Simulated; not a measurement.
Start from SrHfO3 in the cubic perovskite structure (space group Pm-3m, No. 221; a = 4.1058 Å).

The change: Ba takes the place of Sr on all its sites; the structure is relaxed again.

Levels (PAW): PBEsol (420 eV, no SOC); PBEsol+SOC (420 eV, spin-orbit coupling included).

The geometry is relaxed with PBEsol.

- PBEsol lowest conduction level above the VBM at special points: Γ 3.58 eV; X 4.06 eV; R 6.11 eV; M 6.34 eV
- PBEsol gap character: indirect, R → Γ

With PBEsol+SOC at the same geometry, the lowest conduction level above the VBM at special points becomes Γ 3.50 eV; X 4.05 eV; R 6.08 eV; M 6.24 eV (PBEsol: Γ 3.58 eV; X 4.06 eV; R 6.11 eV; M 6.34 eV); the gap stays indirect, R → Γ, though the valence band at Γ lies only about 0.005 eV below its top at R; the hole mass (degenerate bands, along [100]) is 0.86, 2.3 mₑ (at R).

Single points use the geometry relaxed with PBEsol. Differences between runs with and without spin-orbit coupling are approximate. Spin-orbit coupling, missing from the scalar runs, can matter with Hf. Effective masses come from finite differences of ±0.01 Å⁻¹. No phonon test of stability was made. Many cubic perovskites are stable only at high temperature; tilts and polar distortions were not tested.
